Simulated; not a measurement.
SiC (zinc blende, 3C), cut as (110) film, 2 layers, monohydride; geometry relaxed with PBE. The relaxation kept the symmetry of its start, so a lower minimum of less symmetry isn't excluded. The in-plane lattice is held at the bulk value. With PBE the gap on the k-mesh of the run is 3.67 eV. k-points: Γ-centred 6×8×1 mesh; occupations: Fermi-Dirac, 0.020 eV; spin polarisation not allowed. No spin-orbit coupling.

Problem. What gap does HSE06 run with an electronic-structure code give on the same geometry and mesh?

Solution. 4.67 eV, wider by 1.00 eV.
